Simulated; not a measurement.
# F interstitial (beta Ga2O3 host)

These are PBE, PAW (plane waves to 420 eV) values and carry that method's errors. Cell: 120 sites, 1×3×2 repeats of a cell of 20 atoms; final energies on a 2×2×2 shifted mesh. Site at the start: void with 2O nearest, no. 3. Charged cells carry a point-charge image correction with potential alignment at far atoms. Dielectric constants: PBE linear response of the host. Host gap at this level: 2.01 eV. A cell of this size leaves errors of a few tenths of an eV. PBE underestimates the host's gap, which shifts levels and can delocalise carriers. Spin–orbit coupling is left out. Each state is the lowest found from its start.

The name describes the start; the neighbours show where the atoms ended.

Charges with a result: +1, 0, −1. Others weren't obtained, and one of them could lie lower, also by skipping a charge.

```csv
charge,moment (μB),point group,largest move off a lattice site (Å),neighbours of the last F atom of the defect at the end (Å),image correction with alignment (eV)
+1,not spin-polarised,Cs,1.13,"Ga 2.00, Ga 2.00, O 2.04",0.21
0,1.0,C1,0.61,"Ga 1.99, O 2.08, Ga 2.13, O 2.23, Ga 2.35, O 2.40, O 2.43, Ga 2.54 (the shell may go on)",0.00
−1,not spin-polarised,C2,0.45,"Ga 1.91, Ga 1.91, O 2.26, O 2.26, O 2.34, O 2.35",0.05
```

Point groups are those of the whole cell at tolerances of 0.03 and 0.1 Å ("near" where only the looser one holds); none is given for unsettled states.

Not the lowest form: the same atoms on another site or from another start ended lower, by 0.88 eV at charge 0; by 1.31 eV at charge −1. The levels below are those of this configuration alone.

Transition levels above the valence-band maximum: ε(+1/0) = 0.86 eV; ε(0/−1) = 0.78 eV.

Flagged in the runs: a host whose relaxation on this sampling wasn't shown to rest, a strain field that reaches the edge of the cell.
